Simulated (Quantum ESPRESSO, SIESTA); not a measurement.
Equation of state of wurtzite BN (space group 186): energy against volume (SIESTA, LDA)

```yaml
crystal:
  lattice:
    - [2.45082, 0.00000, 0.00000]
    - [-1.22541, 2.12248, 0.00000]
    - [0.00000, 0.00000, 4.05587]
  atoms:
    - { symbol: B, position: [0.33333, 0.66667, 0.00000] }
    - { symbol: B, position: [0.66667, 0.33333, 0.50000] }
    - { symbol: N, position: [0.33333, 0.66667, 0.37500] }
    - { symbol: N, position: [0.66667, 0.33333, 0.87500] }
```

Method: LDA PW92, numerical atomic orbitals DZP, PseudoDojo LDA standard norm-conserving potentials (rewritten from UPF to PSML) in SIESTA 5.4.2. Settings: XC.functional = LDA; XC.authors = PW92; potentials = PseudoDojo LDA standard; PAO.BasisSize = DZP; PAO.EnergyShift = 0.01 Ry; MeshCutoff = 520 Ry; kgrid.MonkhorstPack = 15 15 8; OccupationFunction = FD; ElectronicTemperature = 10 meV; MaxSCFIterations = 150; SCF.Mixer.Method = Pulay; SCF.Mixer.Weight = 0.2; SCF.Mixer.History = 8; SCF.DM.Tolerance = 1.0E-05. The cell above is the first row's. The rows scale it uniformly. In all rows fractional positions and the k mesh are held. E is the free energy at the stated smearing, counted from the lowest row.

| V (Å^3/atom) | E (meV/atom) |
|---|---|
| 5.2745 | 63.23 |
| 5.3891 | 36.40 |
| 5.5038 | 17.36 |
| 5.6185 | 5.45 |
| 5.7331 | 0.00 |
| 5.8478 | 0.42 |
| 5.9624 | 6.20 |
| 6.0771 | 16.85 |
| 6.1918 | ? |

Task: Fit E against V with the third-order Birch-Murnaghan form, a cubic in V^(-2/3), and predict the withheld value at V = 6.1918.

Result: With u = V^(-2/3) - 0.315, the rows have u = 0.015024, 0.010329, 0.005793, 0.001412, -0.002819, -0.006914, -0.010875, -0.014714. Least squares gives E = 2.964 + 1522.75·u + 166643·u² - 66825·u³. Residuals (row less fit): 0.000, 0.002, -0.005, 0.004, 0.003, -0.004, 0.002, 0.000; standard error 0.004 (degrees of freedom: 4). Its minimum lies at u = -0.004556, so V0 = (0.310444)^(-3/2) = 5.781. There d²E/du² = 335100 and d³E/du³ = -401000, so B0 = (4/9) × 5.781^(-7/3) × 335100 × 0.160218 = 398 GPa (the last factor turns the table's units into GPa), and B0' = 4 + (2/3) × 0.310444 × (-401000)/335100 = 3.8. The program's pressures in the fitted runs (not shown) pass through zero at V = 5.78, 0.00 % from this V0. At the withheld row, u = -0.018434, so E = 2.964 + 1522.75 × (-0.018434) + 166643 × (-0.018434)² - 66825 × (-0.018434)³ = 31.940 meV/atom. The calculation gives 31.94 meV/atom, which the fit meets to the printed digits. The row lies outside the fitted rows, so this is an extrapolation. From the scatter of the fitted rows alone, a prediction at this place has a standard error of 0.010 meV/atom, so the miss is 0.0 times that.

Carrying the step between the two nearest rows on in a straight line would have given 27.50, off by 4.44; series whose last step already gives the withheld value aren't shown. The scan was laid around a cell of about the measured size, scaled by a guess for this functional; axis ratios and inner coordinates come from that cell. This is a metastable polymorph. The runs keep the symmetry of the cell, so they don't test it for distortions. A plane-wave scan with the LDA in its PZ parametrisation (Quantum ESPRESSO, GBRV) gives V0 = 5.78 Å^3/atom and B0 = 400 GPa; a Birch-Murnaghan fit to all rows here lies 0.1 % from it in V0 and -1 % in B0; the two differ in basis, potentials and LDA parametrisation, and may differ in mesh. Values carry the incompleteness of an atom-centred basis. The shape of the cell and the inner coordinates aren't relaxed, so V0 and B0 belong to this uniform scaling; a relaxed crystal lies no higher in energy and is usually softer (forces reach 0.19 eV/Å in these rows). Cutoffs and mesh are single choices, not tested for convergence of this quantity. Series with a scatter that would blur these digits, or in which a gap closes, are not shown. Nor are scans whose minimum lies at an end fitted in this form.
